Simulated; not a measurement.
The parent structure is Mg in the hcp (Mg type) structure (space group P6_3/mmc, No. 194; relaxed with 0.1 eV smearing).

```xyz
2
Lattice="3.1751 0.0000 0.0000 -1.5876 2.7497 0.0000 0.0000 0.0000 5.1628" Properties=species:S:1:pos:R:3 pbc="T T T"
Mg     1.5876     0.9166     1.2907
Mg     0.0000     1.8332     3.8721
```

Cartesian axes are those of the cell as printed.

The values are results of PBEsol (PAW, scalar-relativistic without spin-orbit coupling), not measurements.

Before the change:

Pressure: 0.0 GPa
Shortest interatomic distance: 3.166 Å

Modification: tensile biaxial strain of 1.50 % in the plane normal to [001], as in epitaxy on a mismatched substrate; the out-of-plane cell vector and the atoms relax.

Task: How does this affect the pressure?

Result: The pressure (mean of the normal stresses, compression positive) goes from zero to -0.7 GPa.

Task: Estimate the effect on the out-of-plane strain.

Result: The out-of-plane strain comes out as -0.92 %.

Task: What does the calculation give for the shortest interatomic distance after the change?

Result: The shortest interatomic distance shrinks by 0.003 Å, from 3.166 Å to 3.163 Å.

Stability against distortions was not tested.
